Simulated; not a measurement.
## A computed series for CsPbBr3: response to strain

Take CsPbBr3 in the cubic perovskite structure (space group Pm-3m, No. 221; a = 5.8721 Å) as the base. Axes: x, y, z lie along the cube axes.

Strains are applied to the cell and any free atomic positions relax.

Level of theory: PBEsol (plane waves to 420 eV, PAW, no spin-orbit coupling).

Notes on the quantities. energy relative to the base: free energy F.

```csv
case,volume per atom,band gap,energy relative to the base
base,40.50 Å³,1.43 eV,0 meV/atom
isotropic strain −4.86 %,34.87 Å³,(withheld),(withheld)
uniaxial strain ε_xx = +4.18 %,42.19 Å³,1.41 eV,+9.7 meV/atom
tensor shear ε_yz = +0.86 %,40.49 Å³,1.40 eV,+0.2 meV/atom
```

What belongs in the blanks?


- isotropic strain −4.86 %, band gap: 0.68 eV
- isotropic strain −4.86 %, energy relative to the base: +70 meV/atom

Spin-orbit coupling, missing from the scalar runs, can matter with Pb. Stability against distortions was not tested. Many cubic perovskites are stable only at high temperature; tilts and polar distortions were not tested. This is not the structure that CsPbBr3 has at room temperature and ambient pressure.

The program is a quantum-chemistry and plane-wave code.
